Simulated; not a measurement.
Band offset of SrTiO3/PbTiO3 (001) on SrTiO3 by the potential line-up, from a (001) superlattice of 4 unit cells of SrTiO3 and 4 of PbTiO3 (both in the cubic perovskite type), in-plane lattice that of SrTiO3 strained by +3 %; the cell holds Sr4O24Ti8Pb4 (PbTiO3 held in this type, which need not be the stable form; untilted and non-polar, as the cell's symmetry holds it, where a distortion can lie lower). Offsets are the edge of PbTiO3 less that of SrTiO3.

Levels used, each named beside its values: PBE (plane waves to 420 eV, PAW); HSE06 (plane waves to 420 eV, PAW). Geometries and values that name no level are of the first. Scalar-relativistic, without spin–orbit coupling; the runs are not spin-polarised; with elements this heavy it can move edges by tenths of an eV. Its k-point mesh 6×6×1, Fermi–Dirac width 0.01 eV. HSE06 ran on meshes of its own (5×5×5); its edges and gaps are taken over the mesh and over extra points off it, mostly where PBE has its edges.

```
quantity (eV)                                        SrTiO3  PbTiO3
---------------------------------------------------  ------  ------
valence edge over the bulk's mean potential (HSE06)   4.436   4.130
conduction edge over the same (HSE06)                 7.563   6.763
```

In the superlattice the mean electrostatic potential energy in PbTiO3 lies +0.867 eV against that in SrTiO3 (PBE).

**Question.** Work out the offsets.

**Answer.** Valence: 4.130 − (4.436) + (+0.867) = +0.56 eV. Conduction: 6.763 − (7.563) + (+0.867) = +0.07 eV.
